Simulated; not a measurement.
**A computed series for MnO: magnetic orders**

The parent structure is MnO in the rock salt structure (space group Fm-3m, No. 225; a = 4.472 Å; ferromagnetic).

Each order is relaxed in cell and atoms; arrows give the starting signs on the magnetic atoms, and q is in units of the reciprocal vectors of the primitive two-atom cell, not of the cubic cell.

Computed with PBEsol+U (U_eff on d states: Mn 3.90 eV) (plane waves to 420 eV, PAW, no SOC).

Notes on the quantities. space group: of the atoms, moments ignored.

| case | volume per atom | space group |
|---|---|---|
| base | 11.18 Å³ | Fm-3m (No. 225) |
| non-magnetic | 8.56 Å³ | Fm-3m (No. 225) |
| ↑↓ start, q = (0, 0, 1/2), 4 atoms | 10.99 Å³ | R-3m (No. 166) |
| ↑↓ start, q = (0, 1/2, 1/2), 4 atoms | [?] | [?] |

### Question
Some entries are withheld; estimate them.

### Answer

- ↑↓ start, q = (0, 1/2, 1/2), 4 atoms, volume per atom: 11.07 Å³
- ↑↓ start, q = (0, 1/2, 1/2), 4 atoms, space group: I4/mmm (No. 139)

Other magnetic orders were not ruled out. No symmetry-breaking start was tried, so stability is untested.

The program is an electronic-structure code.
